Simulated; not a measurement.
The parent structure is CeO2 in the fluorite structure (space group Fm-3m, No. 225; a = 5.4645 Å). Axes: x, y, z lie along the cube axes.

The values are results of PBE (PAW; 420 eV plane waves; scalar-relativistic without spin-orbit coupling), earlier PAW set, not measurements.

Modification: a pure shear with ε_xy = ε_yx = -0.0167, atoms relaxed at fixed cell.

### Question
Predict the stress tensor and what it implies for the stiffness.

### Answer
Stress of the strained cell less that of the base (GPa, compression positive):
```
   0.25    1.63    0.00
   1.63    0.25    0.00
   0.00    0.00    0.09
```

Then −Δσ/γ with γ = 2ε = -0.0334 gives secant stiffness values (nonlinear terms included at this strain): C66 ≈ 49 GPa.

Whether these cells are dynamically stable was not tested. Seeded moments were not kept for the base. The final runs are not spin-polarised.
